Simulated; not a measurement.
Antifluorite K2O, treated with RPBE (plane waves, PAW).

Run with plane-wave cutoff 520 eV, 10×10×10 k mesh, Fermi–Dirac smearing 0.01 eV, scalar-relativistic PAW data made under PBE.

Properties against volume:

```
V (Å³/atom)  P (GPa)  direct gap at Γ (eV)  smallest gap on the k mesh (eV)
-----------  -------  --------------------  -------------------------------
23.003          1.54                 2.285                            1.872
23.492          0.96                 2.186                            1.798
23.982          0.45                 2.092                            1.728
24.471         -0.02                 2.003                            1.661
24.961         -0.44                 1.918                            1.597
25.450         -0.82                 1.837                            1.535
25.939         -1.15                 1.760                            1.476
```

The fundamental gap (1.66 eV at the equilibrium volume, with added k points) lies elsewhere than Γ–Γ.

The program is an electronic-structure code.
